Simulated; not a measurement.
Base system: AlN in the wurtzite structure (space group P6_3mc, No. 186; a = 3.1138 Å, c = 4.9833 Å). Axes: x lies along a and z along c of the hexagonal cell.

All numbers come from plane-wave PAW DFT at the PBEsol level (unnamed code 420 eV), no spin-orbit coupling.

Before the change:

| Property | Value |
|---|---|
| Shortest interatomic distance | 1.891 Å |
| Band gap | 4.09 eV |

The change: uniaxial strain ε_xx = −1.80 %, all other strain components held at zero; the atoms relax in the strained cell.

Q: What happens to the electron mass, shortest interatomic distance, energy relative to the base, stress and band gap?

A: The electron mass comes out as 0.31 mₑ along x, 0.30 mₑ along y, 0.29 mₑ along z (at Γ); the shortest interatomic distance falls by 0.014 Å, from 1.891 Å to 1.877 Å; the energy increases by 4.1 meV/atom; the stress (xx, yy, zz, yz, xz, xy; compression positive) is (7.11, 2.54, 1.99, 0.00, 0.00, 0.00) GPa; the band gap increases by 0.202 eV to 4.30 eV.

Effective masses come from finite differences of ±0.01 Å⁻¹. No phonon test of stability was made.
